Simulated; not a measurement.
Input:

End structure of the (100) surface of zinc-blende AlP in its 1x1 cell (cut with top plane P, bottom plane P), relaxed from an ideal cut (the real face may reconstruct), outermost plane spacing 1.38 Å in the ideal cut (one of several cuts of this face), with 1 P a cell over the bulk's ratio:

```yaml
crystal:
  lattice:
    - [3.89494, 0.00000, 0.00000]
    - [0.00000, 3.89494, 0.00000]
    - [0.00000, 0.00000, 27.50000]
  atoms:
    - { symbol: P, position: [0.00000, 0.50000, 0.30152] }
    - { symbol: Al, position: [0.50000, 0.50000, 0.34951] }
    - { symbol: P, position: [0.50000, 0.00000, 0.40043] }
    - { symbol: Al, position: [0.00000, 0.00000, 0.44973] }
    - { symbol: P, position: [0.00000, 0.50000, 0.50000] }
    - { symbol: Al, position: [0.50000, 0.50000, 0.55027] }
    - { symbol: P, position: [0.50000, 0.00000, 0.59957] }
    - { symbol: Al, position: [0.00000, 0.00000, 0.65049] }
    - { symbol: P, position: [0.00000, 0.50000, 0.69848] }
```

Slab: 9 atoms, Al4P5, 11.0 Å thick at the start; k 7x7x1, smearing 0.025 eV, dipole-corrected; single point; on the structure that PBE left under its start's symmetry; spin-polarised from one start with parallel moments (other orders not tried), ending with about 1.3 μB a cell, a value that depends on the mesh; orders that need a larger cell were not tried, no spin-orbit, no U. The slab shows no gap on its mesh. The program's check for a lower electronic state was not made.

What is the computed ionisation potential (bulk valence edge below the top vacuum level) (r2SCAN, at the PBE geometry and the start's symmetry)?

6.61 eV

Predict the work function of the top face from r2SCAN, at the PBE geometry and the start's symmetry.

6.44 eV
